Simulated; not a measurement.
Partial pair distribution functions of a relaxed model of amorphous Si₂₈C₁₆N₂₄O₄H₈, broadened by 0.06 Å; density 2.30 g/cm³. Calculation: PBE, scalar-relativistic without spin-orbit coupling (plane waves to 420 eV, PAW).

A CHGNet melt-quench gave the starting glass, which DFT then relaxed. O and N atoms were pushed apart under 1.9 Å during the dynamics, to hinder bonds among them. The hot cell started wider than the set density and was brought back towards it in steps. It is the lowest in DFT energy of 2 quenches. It is a model cell: composition and starting density were chosen by hand, and all elements were melted together. No dispersion term was used. Its density started from a set value of 2.30 and ended at 2.30 g/cm³. Cooling (nominally 500 K/ps over its main leg) ran many orders faster than in experiment, which tends to leave more defects and strain. A cell of this size samples the disorder only roughly. The volume was held where the preparation left it, at a PBE pressure of -2.9 GPa (tension). Stress components on the final sampling reach 6.3 GPa. On a 2×2×2 Γ-centred mesh force components of up to 0.19 eV/Å stay, since the relaxation ran on the zone centre alone. Cycles of charging lowered its energy after that relaxation.

| r (Å) | g Si-N | g Si-C | g Si-Si | g C-C |
|---|---|---|---|---|
| 1.15 | 0.00 | 0.00 | 0.00 | 0.00 |
| 1.25 | 0.00 | 0.00 | 0.00 | 0.57 |
| 1.35 | 0.00 | 0.00 | 0.00 | 6.01 |
| 1.45 | 0.01 | 0.00 | 0.00 | 6.82 |
| 1.55 | 0.41 | 0.00 | 0.00 | 1.95 |
| 1.65 | 4.23 | 0.09 | 0.00 | 0.11 |
| 1.75 | 10.28 | 1.65 | 0.00 | 0.00 |
| 1.85 | 5.68 | 4.64 | 0.00 | 0.00 |
| 1.95 | 1.29 | 4.47 | 0.00 | 0.00 |
| 2.05 | 0.12 | 1.50 | 0.00 | 0.00 |
| 2.15 | 0.00 | 0.56 | 0.02 | 0.00 |
| 2.25 | 0.00 | 0.18 | 0.44 | 0.00 |
| 2.35 | 0.00 | 0.05 | 1.03 | 0.09 |
| 2.45 | 0.01 | 0.41 | 0.75 | 0.64 |
| 2.55 | 0.12 | 0.95 | 0.55 | 0.28 |
| 2.65 | 0.35 | 1.05 | 1.02 | 0.01 |
| 2.75 | 0.39 | 1.36 | 1.26 | 0.00 |
| 2.85 | 0.48 | 1.62 | 1.79 | 0.05 |
| 2.95 | 0.90 | 1.15 | 1.55 | 0.78 |
| 3.05 | 1.16 | 0.72 | 1.50 | 1.85 |
| 3.15 | 0.74 | 0.61 | 2.19 | 1.41 |
| 3.25 | 0.73 | 0.67 | 1.67 | 0.97 |
| 3.35 | 0.82 | 0.46 | 1.68 | 0.76 |
| 3.45 | 0.98 | 0.47 | 0.93 | 0.48 |
| 3.55 | 0.94 | 0.95 | 0.85 | 0.77 |
| 3.65 | 1.01 | 0.92 | 1.20 | 1.79 |
| 3.75 | 1.14 | 0.86 | 0.76 | 1.78 |
| 3.85 | 1.12 | 0.52 | 0.82 | 0.93 |
| 3.95 | 1.14 | 0.58 | 1.05 | 0.51 |
| 4.05 | 1.27 | 0.82 | 0.65 | 1.45 |
| 4.15 | 1.25 | 1.32 | 0.73 | 1.45 |
| 4.25 | 1.22 | 1.63 | 0.99 | 1.37 |
| 4.35 | 1.32 | 1.58 | 0.77 | 0.56 |
| 4.45 | 1.54 | 1.58 | 0.44 | 0.60 |
| 4.55 | 1.05 | 1.45 | 0.63 | 0.55 |
| 4.65 | 0.96 | 1.12 | 0.73 | 0.61 |
| 4.75 | 0.86 | 1.00 | 1.00 | 0.37 |
| 4.85 | 0.71 | 0.89 | 0.95 | 0.56 |
| 4.95 | 0.69 | 0.90 | 0.87 | 1.05 |

Within 2.12 Å each Si has 2.07 N neighbours on average.
